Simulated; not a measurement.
Starting structure for O on the 1x1 (0001) surface of WC-type MoN (cut with top plane Mo), one in a 1x1 cell, started at the site 'over N at depth 1.4 Å'.

Host crystal: WC-type MoN, a metal or without a clear band gap (PBE).

```yaml
crystal:
  lattice:
    - [2.87158, 0.00000, 0.00000]
    - [-1.43579, 2.48686, 0.00000]
    - [0.00000, 0.00000, 28.00000]
  atoms:
    - { symbol: Mo, position: [0.00000, 0.00000, 0.34973] }
    - { symbol: N, position: [0.33333, 0.66667, 0.39810] }
    - { symbol: Mo, position: [0.00000, 0.00000, 0.44915] }
    - { symbol: N, position: [0.33333, 0.66667, 0.50000] }
    - { symbol: Mo, position: [0.00000, 0.00000, 0.55085] }
    - { symbol: N, position: [0.33333, 0.66667, 0.60190] }
    - { symbol: Mo, position: [0.00000, 0.00000, 0.65027] }
    - { symbol: O, position: [0.33333, 0.66667, 0.70527] }
```

Computed with PBE (plane waves to 420 eV, PAW).

Model: 8-atom slab, 8.4 Å thick at the start under the adsorbate (thin: gaps and levels are the slab's own), 12x12x1 mesh, Fermi-Dirac 0.1 eV, dipole correction, 3 atoms held, the rest relaxed; held to the start's symmetry, so lower structures may exist; no spin, no spin-orbit, no U, no dispersion correction. Held atoms (counted from 1): 1, 2, 3.

Question: Which atoms move most when this structure relaxes, how far, and what energy is gained?

Answer: the energy falls by 1.02 eV. At the end it is bonded to 3 Mo. In PBE it is, or lies within 0.03 eV of, the lowest of the starts that converged. Moves over a fifth of the largest (Å, atoms counted from 1):

```json
[
 {"atom": "O8", "Δx": "0.00", "Δy": "0.00", "Δz": "-0.28"},
 {"atom": "Mo7", "Δx": "0.00", "Δy": "0.00", "Δz": "0.06"}
]
```

Path of the relaxation:

| step | E − E_final (eV) | largest force component (eV/Å) |
|---|---|---|
| 1 | 1.017 | 5.485 |
| 2 | 0.026 | 0.692 |
| 3 | 0.002 | 0.150 |
| 4 | 0.000 | 0.014 |
| 5 | 0.000 | 0.014 |
